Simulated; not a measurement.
## By hand: formation energy of the neutral V_N in NbN (rock salt, Fm-3m)

We look at the formation energy of the neutral V_N in NbN (rock salt, Fm-3m). Reaction: 8 NbN (rock salt) → cell A + 1/2 N2 (gas).

A: a supercell of 16 sites of NbN (rock salt, Fm-3m) with one empty N site amid 6 Nb; partly filled levels (a metallic host or states in the gap) with PBE; an odd number of electrons; spin state with PBE: no moments.

Setting: static, neutral cells (PAW) whose structures rest at the PBE level. The program runs with its default PAW set. Other levels take these structures. The lattices are those relaxed with PBE, so at other levels the solids can be strained, which adds to the spread. A dispersion term (D3(BJ), or D4 for r2SCAN) was computed beside these levels and is taken off wherever the name lacks it. No Hubbard U is applied. The cell is small for its defects, so this is an ordered compound on the host's lattice rather than an isolated defect. The value holds for the reservoirs listed; other chemical potentials shift it. Cell A has symmetry C2/m and got no random move, so less symmetric positions, which may lie lower, weren't tried. The host was held at its ideal rock-salt positions, while the atoms of cell A could move, so any energy that the host itself would gain by distorting lowers the formation energy.

Total energies of the cells in eV, at zero smearing width. They compare only within one column; the weights balance every element.

| cell | atoms | weight | PBE | r2SCAN+D4 |
|---|---|---|---|---|
| A: NbN:V_N | 15 | +1 | -39120.86785 | -39221.52672 |
| NbN (rock salt) | 16 | −1 | -39505.66662 | -39607.37591 |
| N2 (gas) | 2 | +1/2 | -768.02626 | -769.62015 |

PBE: (-39120.86785) − (-39505.66662) + 1/2 × (-768.02626) = 0.786 eV.

r2SCAN+D4: (-39221.52672) − (-39607.37591) + 1/2 × (-769.62015) = 1.039 eV.

What follows from the PBE value: The value above is the N-rich limit, with N2 (gas) as reservoir. The host forms with -0.96 eV/atom at this level, so before it gives way to its other element Δμ(N) can go down to -0.96 × 2 = -1.92 eV (other compounds may narrow the range). The defect releases 1 N, so the N-poor limit is 0.79 + 1 × (-1.92) = -1.13 eV. A negative value means that the full rock-salt host would lose N on its own there, so that end of the range can't be reached with a stable, stoichiometric host.
